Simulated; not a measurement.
The reference is Cu3N (space group Pm-3m, No. 221; a = 3.7649 Å). Axes: x, y, z lie along the cube axes.

Computed with PBEsol (PAW, scalar-relativistic without spin-orbit coupling).

For the base:

- Pressure = 0.0 GPa
- Shortest interatomic distance = 1.882 Å
- Band gap = zero

It is then changed as follows: uniaxial strain ε_zz = −1.80 %, all other strain components held at zero; the atoms relax in the strained cell.

**Question.** Predict the new pressure.

**Answer.** The pressure (mean of the normal stresses, compression positive) goes from zero to 2.6 GPa.

**Question.** What happens to the energy relative to the base?

**Answer.** The energy goes up by 4.1 meV/atom.

**Question.** Estimate the effect on the shortest interatomic distance.

**Answer.** The shortest interatomic distance falls by 0.0339 Å to 1.849 Å.

**Question.** What does the calculation give for the band gap after the change?

**Answer.** The band gap remains zero.

No phonon test of stability was made. All final runs are without spin polarisation. Gaps under 0.05 eV, about the width of the smearing, are given as zero. A zero or small gap of Cu3N can be the functional's error rather than a property of the material.
